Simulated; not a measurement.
## NaCl, carrier doping

Take NaCl in the rock salt structure (space group Fm-3m, No. 225; a = 5.696 Å) as the base.

Carriers are added at fixed cell with a uniform background; the Fermi–Dirac width is that of 300 K.

Levels (PAW): PBE (420 eV, no spin-orbit coupling); PBEsol (420 eV, no spin-orbit coupling).

The base cell above is that of PBE; each level relaxes its own structures.

| case | gap between the host's bands, PBE | gap between the host's bands, PBEsol |
|---|---|---|
| electrons 1.0×10^21 cm⁻³ | 4.95 eV | 4.96 eV |
| electrons 3.0×10^21 cm⁻³ | 4.85 eV | 4.87 eV |
| electrons 7.0×10^21 cm⁻³ | 4.67 eV | … |
| holes 1.0×10^21 cm⁻³ | 5.07 eV | 5.08 eV |
| holes 3.0×10^21 cm⁻³ | 5.23 eV | … |
| holes 7.0×10^21 cm⁻³ | 5.55 eV | … |

Task: Complete the table.

Result: 
- electrons 7.0×10^21 cm⁻³, gap between the host's bands, PBEsol: 4.72 eV
- holes 3.0×10^21 cm⁻³, gap between the host's bands, PBEsol: 5.23 eV
- holes 7.0×10^21 cm⁻³, gap between the host's bands, PBEsol: 5.53 eV

The two levels differ by at most about 0.05 eV. They put the cases in the same order.

Charged cell with a jellium background: band edges are those of the host's band count, energies are not comparable with the neutral cell, and many-body gap narrowing is missing. Whether these cells are dynamically stable was not tested.
